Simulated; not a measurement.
**A computed series for CaF2: pressure series**

Consider CaF$_{2}$ in the fluorite structure (space group Fm-3m, No. 225; a = 5.420 Å).

Cell and atoms are relaxed at each pressure.

Calculations: Kohn–Sham DFT with the PBEsol functional, run with PAW and 420 eV plane waves, without spin-orbit coupling.

| pressure (GPa) | volume per atom (Å³/atom) |
|---|---|
| -2 | 13.599 |
| -1 | 13.429 |
| 0 | 13.272 |
| 0.3 | 13.227 |
| 0.7 | ? |
| 1.5 | 13.053 |
| 3 | 12.852 |
| 5 | 12.607 |
| 7.5 | 12.333 |

### Question
Fit the third-order Birch–Murnaghan form P(V) = (3B₀/2)[(V₀/V)^(7/3) − (V₀/V)^(5/3)]·[1 + (3/4)(B₀′ − 4)((V₀/V)^(2/3) − 1)] (squares taken in P) to the rows shown and predict the withheld row.

### Answer
Least squares on the printed values gives V₀ = 13.272 Å³/atom, B₀ = 86.8 GPa, B₀′ = 4.4; this predicts 13.167 Å³/atom, and the run gives 13.168 Å³/atom, in agreement.

Load acts through the strain it causes; cell and atoms are relaxed under it. No phonon test of stability was made. No other phases were tried under pressure. The base started in Pca2_1 and relaxed to Fm-3m at this level.
